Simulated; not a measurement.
VAu₂ (Cmcm, No. 63; structure not from a measured cell)

Calculation: PBEsol (PAW).

Numerical settings: plane-wave cutoff 500 eV, 14×14×12 k mesh (along the axes of the cell as run), Fermi–Dirac smearing 0.1 eV, spin-polarised start, scalar-relativistic PAW data made under PBE.

Cell (relaxed at this level):

```
Au2V
1.0
    4.22769    -2.38697     0.00000
    4.22769     2.38697     0.00000
    0.00000     0.00000     4.72106
V Au
2 4
Direct
  0.79407   0.20593   0.25000
  0.20593   0.79407   0.75000
  0.12782   0.54724   0.25000
  0.87218   0.45276   0.75000
  0.54724   0.12782   0.75000
  0.45276   0.87218   0.25000
```

For VAu₂ (Cmcm, No. 63; structure not from a measured cell), the magnetic moment (largest site, within a sphere) is 1.47 μB and the band gap comes out as zero (no gap).

Note: the magnetic order (ferromagnetic, with the moments on V) was assumed, not searched for or taken from measurement; the relaxation could not lower the start's symmetry, so the cell can be a saddle point above a distorted one.

Moments are spin moments.

Spin–orbit coupling is not included; it can shift volumes and moduli of such heavy elements.

Static lattice: no zero-point or thermal effects.

The program is a quantum-chemistry and plane-wave code.
